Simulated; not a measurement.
Step 1 of the relaxation of Se on the P site in zinc-blende BP, charge +1: positions (Å) and forces (eV/Å). All values below come from PBE, PAW (plane waves to 420 eV). 2×2×2 shifted k-points, no spin polarisation. The relaxation began from host sites, with small random moves. Other starts of this defect can end lower.

```
64
Lattice="9.0968 0.0000 0.0000 0.0000 0.0000 -9.0968 0.0000 9.0968 0.0000" Properties=species:S:1:pos:R:3:forces:R:3 pbc="T T T"
B      0.0243     0.0470    -0.0282   -0.1825   -1.2699    0.6278
B     -0.0194     2.2180    -2.2820   -0.5046   -0.2215   -0.9582
B      2.2545     2.2513     0.0518    0.8703   -0.2666    0.5423
B      2.2879    -0.0146    -2.3308   -0.4557    0.3315    0.9001
Se     1.1311     3.4363    -1.1913   -0.5762   -0.8863    1.6766
P      1.1485     1.1614    -3.4650   -0.3682   -1.2110    1.0337
P      3.3932     1.1005    -1.0931    0.0190    0.7591   -1.2360
P      3.4023     3.3855    -3.3579   -0.5888    0.8112   -1.4237
B     -0.0284     4.6009     0.0059   -0.1794   -0.2184    0.8788
B     -0.0583     6.8332    -2.2650    0.6919   -0.4419    0.0805
B      2.2377     6.8631     0.0251    0.7146   -0.0154   -0.5747
B      2.2312     4.5877    -2.2598    1.7943    1.1319   -1.5381
P      1.1407     7.9601    -1.1453   -0.2641    0.3564   -0.4559
P      1.1106     5.7049    -3.4615   -0.0711    0.0895    0.8412
P      3.4017     5.7365    -1.1069   -0.1104   -0.3719   -0.2846
P      3.4132     7.9643    -3.4188    0.2494   -0.3491   -0.2190
B     -0.0020     0.0009    -4.5397   -0.0344   -0.1561   -0.2559
B      0.0402     2.2816    -6.7787   -1.1475    0.1268   -0.7953
B      2.2626     2.2155    -4.5436    0.4929    1.6454   -0.4204
B      2.2818    -0.0020    -6.8182    0.0166   -0.0545    0.0321
P      1.1362     3.4147    -5.6938    0.7042    0.1228    0.3637
P      1.0965     1.1186    -7.9196    0.5412    0.4515   -0.3411
P      3.4153     1.1451    -5.6850    0.0694   -0.2892   -0.1022
P      3.4068     3.4444    -7.9099    0.2203    0.0173   -0.9974
B      0.0282     4.5659    -4.5984   -0.7575   -0.7230    0.8692
B      0.0048     6.8163    -6.8184   -0.3025    0.2342   -0.1606
B      2.2768     6.8175    -4.5553    0.1637    0.2578    0.0944
B      2.2951     4.5882    -6.7829   -0.6754   -0.3393   -0.7655
P      1.1420     7.9523    -5.6841   -0.0555    0.1445    0.0217
P      1.1405     5.7356    -7.9925   -0.0111   -0.7979    1.1008
P      3.4104     5.6941    -5.6831    0.4156    0.0953    0.3564
P      3.4133     7.9526    -7.9545    0.0575    0.3254    0.1510
B      4.5443     0.0075    -0.0026    0.2041   -0.4083    0.3216
B      4.5167     2.2964    -2.3201    0.6788   -0.9982    1.6375
B      6.8010     2.2788     0.0558    0.4610   -0.0651   -1.3507
B      6.8279     0.0056    -2.2789   -0.1525   -0.2230   -0.0822
P      5.6777     3.4078    -1.1398   -0.1155    0.0976   -0.3376
P      5.6846     1.1282    -3.4112   -0.2035    0.2922   -0.2080
P      7.9863     1.0839    -1.1446   -0.8771    1.1395    0.5448
P      7.9364     3.3753    -3.3693    0.2723    1.0038   -1.1256
B      4.5756     4.5895    -0.0342   -0.6702   -0.6099    0.6782
B      4.5574     6.8228    -2.2737   -0.2352    0.2481   -0.1194
B      6.8240     6.8207    -0.0087   -0.0763   -0.0610    0.4496
B      6.7908     4.5867    -2.3078    0.5612   -1.0691    0.9689
P      5.6900     7.9673    -1.1354   -0.0109   -0.1076   -0.1201
P      5.6901     5.6916    -3.4161   -0.4455    0.1341   -0.2017
P      7.9465     5.6409    -1.0992   -0.5779    1.3626   -1.4425
P      7.9522     7.9591    -3.4162   -0.1796    0.1298    0.0520
B      4.5399    -0.0011    -4.5511    0.2464   -0.0906   -0.1063
B      4.5469     2.2808    -6.8285    0.0727   -0.1544    0.1664
B      6.8238     2.2747    -4.5573   -0.0462   -0.3231    0.2620
B      6.8230     0.0029    -6.8311    0.0880   -0.0925    0.0812
P      5.6902     3.4037    -5.6868   -0.0441    0.0862    0.0540
P      5.6891     1.1313    -7.9656   -0.3686    0.0199    0.4287
P      7.9676     1.1357    -5.6814   -0.1469    0.0633   -0.0337
P      7.9184     3.4534    -7.9706    1.0835   -0.9513    0.6677
B      4.5528     4.5406    -4.5474   -0.2754   -0.0062    0.2165
B      4.5570     6.8199    -6.8220   -0.1773   -0.0468   -0.0242
B      6.8155     6.8235    -4.5430    0.1292    0.0357   -0.2544
B      6.8286     4.5501    -6.8161   -0.3861    0.2501    0.0339
P      5.6845     7.9548    -5.6930    0.0381    0.1961    0.1069
P      5.6844     5.6812    -7.9519    0.1478    0.3215   -0.1190
P      7.9544     5.6783    -5.6863    0.0378    0.2406   -0.0673
P      7.9586     7.9546    -7.9670    0.2318    0.2975   -0.1189
```

The cell's energy here lies 1.25 eV above the relaxed end, reached after 5 steps.
